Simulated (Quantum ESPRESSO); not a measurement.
Convergence test for AlSi₃O₈ (P-1, 24 atoms in the cell)

```
AlSi3O8
1.0
    7.31604     0.00000     0.00000
   -3.46977     6.89468     0.00000
   -1.88838    -3.39601     6.74249
Al Si O
2 6 16
Direct
  0.23280   0.55244   0.78064
  0.76720   0.44756   0.21936
  0.61887   0.83626   0.65747
  0.38113   0.16374   0.34253
  0.95490   0.16832   0.34288
  0.04510   0.83168   0.65712
  0.45891   0.78254   0.23190
  0.54109   0.21746   0.76810
  0.08904   0.68189   0.74856
  0.91096   0.31811   0.25144
  0.35092   0.92856   0.25826
  0.64908   0.07144   0.74174
  0.48252   0.71536   0.41392
  0.51748   0.28464   0.58608
  0.05142   0.28901   0.58281
  0.94858   0.71099   0.41719
  0.86976   0.87798   0.72141
  0.13024   0.12202   0.27859
  0.30256   0.57288   0.01896
  0.69744   0.42712   0.98104
  0.47930   0.69326   0.75018
  0.52070   0.30674   0.24982
  0.71444   0.93485   0.25108
  0.28556   0.06515   0.74892
```

Method: PBEsol, GBRV 1.5 ultrasoft (PBESOL) pseudopotentials (plane waves; Quantum ESPRESSO).

The starting cell comes from a database of computed structures (which also holds hypothetical and non-ambient phases and stackings), without a prior relaxation at this level. The cell has no cation to balance the charge of Al on Si sites, so it is one electron short per formula unit and the top of the O 2p band is partly empty. The runs are without spin polarisation; a magnetic state of these holes was not tried, so neither a metal nor the ground state is shown.

Held fixed: ecutwfc = 40 Ry; occupations = smearing; smearing = fermi-dirac; degauss = 0.0036749 Ry; potentials = {Al: al_pbesol_v1.uspp.F.UPF, Si: si_pbesol_v1.uspp.F.UPF, O: o_pbesol_v1.2.uspp.F.UPF}; K_POINTS = automatic 3 3 3 0 0 0; conv_thr = 1e-11 Ry.

ΔF is the free energy per atom less that of the last row (320 Ry).

The series runs over ecutrho = 80 Ry; 120 Ry; 160 Ry; 200 Ry; 240 Ry; 320 Ry.

### Question
From which setting on does the pressure stay within 0.1 GPa of the last one?

### Answer
From ecutrho = 120 Ry on; the one before it is off by 0.99 GPa. The value it settles on is -2.08 GPa at this level of theory and with the other settings as held.

```tsv
ecutrho	ΔF (meV/atom)	pressure (GPa)	largest force (eV/Å)
80 Ry	-13.9	-1.09	0.308
120 Ry	-2.1	-2.00	0.327
160 Ry	0.16	-2.07	0.326
200 Ry	0.13	-2.06	0.327
240 Ry	0.03	-2.08	0.327
320 Ry	0.00	-2.08	0.326
```
